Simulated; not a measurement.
ZrS2 on GaSe (ZrS2 octahedral (1T); facing atoms over hollows or bridges; layers strained to one cell), space group P3m1.

The geometry comes from a PBE+D3(BJ) relaxation.

```xyz
7
Lattice="3.7709 0.0000 0.0000 -1.8855 3.2657 0.0000 0.0000 0.0000 28.8000" Properties=species:S:1:pos:R:3 pbc="T T T"
Se     1.8855     1.0886     9.0461
Ga     0.0000     2.1771    10.2268
Ga     0.0000     2.1771    12.6717
Se     1.8855     1.0886    13.8477
S      0.0000     0.0000    16.8887
Zr     1.8855     1.0886    18.2856
S      0.0000     2.1771    19.6834
```

These are PBE+D3(BJ) with spin-orbit coupling (plane waves to 420 eV, PAW) values and carry that method's errors. PBE gaps are too small against experiment. Its k-point mesh 9×9×1, Fermi–Dirac width 0.01 eV. A dipole correction is on.

Q: List the levels next to the gap at Γ, from the top of the valence band E_v as sampled on the k-point mesh, which can miss the true top slightly (the table ends after a fixed count of bands, which can cut a degenerate set).

A: 
```
band  E − E_v (eV)
----  ------------
v8          -0.763
v7          -0.763
v6          -0.574
v5          -0.574
v4          -0.439
v3          -0.439
v2          -0.026
v1          -0.026
c1           0.795
c2           0.795
c3           0.802
c4           0.802
c5           1.819
c6           1.819
c7           2.079
c8           2.079
```
